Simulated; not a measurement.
Take NaF in the rock salt structure (space group Fm-3m, No. 225; a = 4.702 Å) as the base. Axes: x, y, z lie along the cube axes.

Calculations: Kohn–Sham DFT with the PBE functional, run with PAW and 420 eV plane waves, no spin-orbit coupling.

Strains are applied to the cell and any free atomic positions relax; under biaxial strain the out-of-plane vector relaxes too.

One change was made to it. Results:

| quantity | base | after |
|---|---|---|
| electron mass | 0.56 mₑ (at Γ) | 0.57 mₑ (at Γ) |
| pressure (mean of the normal stresses, compression positive) | -0.01 GPa | -0.60 GPa |
| band gap | 6.09 eV | 6.01 eV |

Q: Name the change that was made.
A) strain tensor (xx, yy, zz, yz, xz, xy) = (−2.35, −0.08, +0.99, +0.50, −0.44, +0.87) %
B) biaxial strain +0.94 %, plane normal [001], relaxed out of plane
C) isotropic strain −1.58 %
D) biaxial strain +0.40 %, plane normal [111], relaxed out of plane

A: B, biaxial strain +0.94 %, plane normal [001], relaxed out of plane. For comparison, the pressure in the other runs: isotropic strain −1.58 % gives 2.37 GPa; strain tensor (xx, yy, zz, yz, xz, xy) = (−2.35, −0.08, +0.99, +0.50, −0.44, +0.87) % gives 0.77 GPa; biaxial strain +0.40 %, plane normal [111], relaxed out of plane gives -0.24 GPa.

Masses are band curvatures over ±0.01 Å⁻¹ around the edge. Stability against distortions was not tested.
